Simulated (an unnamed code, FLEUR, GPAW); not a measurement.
## CrB (I4_1/amd, 8 atoms in the cell) computed with different codes at matched settings

Self-consistent single point.

```
CELL_PARAMETERS angstrom
     -1.45024     1.45024     7.80152
      1.45024    -1.45024     7.80152
      1.45024     1.45024    -7.80152
ATOMIC_POSITIONS crystal
  Cr 0.19757 0.19757 0.00000
  Cr 0.94757 0.44757 0.50000
  Cr 0.55243 0.05243 0.50000
  Cr 0.80243 0.80243 0.00000
  B  0.34227 0.34227 0.00000
  B  0.09227 0.59227 0.50000
  B  0.40773 0.90773 0.50000
  B  0.65773 0.65773 0.00000
```

All programs got the same cell, k-point mesh and kind of occupations (in the unnamed code's words: kpoints.mp_grid.grid = 7 7 7; scf.occupations.method = gaussian; scf.occupations.width = 0.05 eV); potentials, basis and cutoffs are each program's usual ones.

| code | model | largest force (eV/Å) | cutoff |
|---|---|---|---|
| GPAW | PBEsol, GPAW PAW datasets PBEsol (made by gpaw-setup) | 0.067 | 900 eV |
| unnamed code | PBEsol, PAW files made with PBE | 0.027 | default |
| FLEUR | PBEsol, all-electron FLAPW (FLEUR), scalar-relativistic valence | 0.045 | Kmax 3.9 1/bohr |

Size of the force on each atom (eV/Å): Sizes of forces hide their directions: on every atom, GPAW's force points opposite to those of the unnamed code and FLEUR.

```json
[
 {"code": "GPAW", "Cr1": "0.067", "Cr2": "0.067", "Cr3": "0.067", "Cr4": "0.067", "B5": "0.036", "B6": "0.036", "B7": "0.036", "B8": "0.036"},
 {"code": "unnamed code", "Cr1": "0.027", "Cr2": "0.027", "Cr3": "0.027", "Cr4": "0.027", "B5": "0.003", "B6": "0.003", "B7": "0.003", "B8": "0.003"},
 {"code": "FLEUR", "Cr1": "0.045", "Cr2": "0.045", "Cr3": "0.045", "Cr4": "0.045", "B5": "0.017", "B6": "0.017", "B7": "0.017", "B8": "0.017"}
]
```

The spread over the programs that give each value: largest force within 0.040 eV/Å in size alone. As GPAW's forces have the opposite direction, the forces themselves differ by more than this.

The starting cell comes from a database of computed structures (which also holds hypothetical and non-ambient phases and stackings), without a prior relaxation at this level. On the unnamed code's run: Spin polarisation is off. In the base run, with a pressure of about -3 GPa the cell is away from its equilibrium volume at this level.

Question: Why do the programs differ, and what cannot be compared?

Answer: Differences of this kind can come from the potentials, where these differ, and from what each basis and cutoff leave unconverged. The valence holds different numbers of electrons (GPAW 36, the unnamed code 68, FLEUR 68). The zero of total energies and Fermi levels follows the potentials and each program's conventions, so they are not compared here. FLEUR treats all electrons, but the usual bases taken here (sphere radii, linearisation, local orbitals, empty states) were not tested for convergence, so the values are no reference for the others.

Left out of this page: Quantum ESPRESSO and ABINIT (stopped by limits of time or memory); SIESTA (unsound by tests on forces, stress, charge or solver warnings).

Keys are those of the unnamed code.
